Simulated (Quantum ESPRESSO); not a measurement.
A self-consistent single point of YBrO (P1, 6 atoms in the cell) with Quantum ESPRESSO.

Level of theory: PBEsol, PseudoDojo standard norm-conserving (PBESOL) pseudopotentials (plane waves; Quantum ESPRESSO).

The change in words: atoms moved at random. Reference geometry:
```
YBrO
1.0
    3.81821     0.00000     0.00000
    0.00000     3.81821     0.00000
    0.00000     0.00000     8.59219
Y Br O
2 2 2
Cartesian
  0.00000   1.90910   1.11862
  1.90910   0.00000   7.47357
  0.00000   1.90910   5.83220
  1.90910   0.00000   2.75998
  0.00000   0.00000   0.00000
  1.90910   1.90910   0.00000
```

Reference input (self-consistent single point, DFT, PBEsol, plane waves, PseudoDojo standard norm-conserving (PBESOL) pseudopotentials): ecutwfc = 85 Ry; occupations = smearing; smearing = fermi-dirac; degauss = 0.0036749 Ry; potentials = {Y: Y.upf, Br: Br.upf, O: O.upf}; K_POINTS = automatic 7 7 3 0 0 0; conv_thr = 1e-10 Ry; mixing_beta = 0.3. This run's input differs from it in these lines:

```diff
@@ -26,8 +26,8 @@
 ATOMIC_POSITIONS crystal
-Y     0.0000000000    0.5000000000    0.1301900000
-Y     0.5000000000    0.0000000000    0.8698100000
-Br    0.0000000000    0.5000000000    0.6787800000
-Br    0.5000000000    0.0000000000    0.3212200000
-O     0.0000000000    0.0000000000    0.0000000000
-O     0.5000000000    0.5000000000    0.0000000000
+Y     0.0008230000    0.5086940000    0.1273860000
+Y     0.5074450000    0.0045730000    0.8672360000
+Br    0.0072460000    0.5079550000    0.6726570000
+Br    0.5030930000   -0.0083500000    0.3237220000
+O    -0.0127350000   -0.0033330000    0.0060140000
+O     0.4941280000    0.4904610000    0.0029850000
 K_POINTS automatic
```

Output (repeated stretches shortened):

```
     Self-consistent Calculation

     iteration #  1     ecut=    85.00 Ry     beta= 0.30

---- Real-time Memory Report at c_bands before calling an iterative solver
           463 MiB given to the printing process from OS
           430 MiB allocation reported by mallinfo(arena+hblkhd)
------------------

     total energy              =    -292.61643988 Ry
     estimated scf accuracy    <       1.57881465 Ry

     iteration #  2     ecut=    85.00 Ry     beta= 0.30

---- Real-time Memory Report at c_bands before calling an iterative solver
           487 MiB given to the printing process from OS
   [... lines left out ...]

---- Real-time Memory Report at c_bands before calling an iterative solver
           510 MiB given to the printing process from OS
           483 MiB allocation reported by mallinfo(arena+hblkhd)
------------------

     total energy              =    -292.91729751 Ry
     estimated scf accuracy    <          4.0E-09 Ry

     iteration # 14     ecut=    85.00 Ry     beta= 0.30

---- Real-time Memory Report at c_bands before calling an iterative solver
           510 MiB given to the printing process from OS
           483 MiB allocation reported by mallinfo(arena+hblkhd)
------------------
     End of self-consistent calculation

     the Fermi energy is     7.0053 ev

!    total energy              =    -292.91729751 Ry
     estimated scf accuracy    <          5.2E-11 Ry
     smearing contrib. (-TS)   =      -0.00000000 Ry
     internal energy E=F+TS    =    -292.91729751 Ry

     convergence has been achieved in  14 iterations

     Forces acting on atoms (cartesian axes, Ry/au):

     atom    1 type  1   force =    -0.00812872   -0.01742108    0.03711717
     atom    2 type  1   force =    -0.01526734   -0.00988968    0.01946832
     atom    3 type  2   force =    -0.00156318   -0.00161055    0.01114810
     atom    4 type  2   force =    -0.00146312    0.00040075   -0.00228419
     atom    5 type  3   force =     0.01978936    0.01161867   -0.03664591
     atom    6 type  3   force =     0.00663299    0.01690188   -0.02880349

     Total force =     0.074986     Total SCF correction =     0.000010

          total   stress  (Ry/bohr**3)                   (kbar)     P=       -7.15
  -0.00005359  -0.00000654   0.00002126           -7.88       -0.96        3.13
  -0.00000654  -0.00003267  -0.00000792           -0.96       -4.81       -1.16
   0.00002126  -0.00000792  -0.00005964            3.13       -1.16       -8.77

   JOB DONE.
```

The run converged in 14 iterations. Against the reference run the free energy rises by 17.3 meV/atom, the pressure stays near -0.72 GPa while the zz stress (positive for compression) goes from -0.36 to -0.88 GPa, the largest force goes from 0.022 to 1.112 eV/Å and the gap on the mesh goes from 4.445 to 4.318 eV.

The starting cell comes from a database of computed structures (which also holds hypothetical and non-ambient phases and stackings), without a prior relaxation at this level. Its lattice was rescaled by a random factor within 2.5 % of one. For this run, on top of that: atoms moved at random. Forces in this geometry exceed 1 eV/Å.

Cost on one core of a shared machine: roughly 6 min.
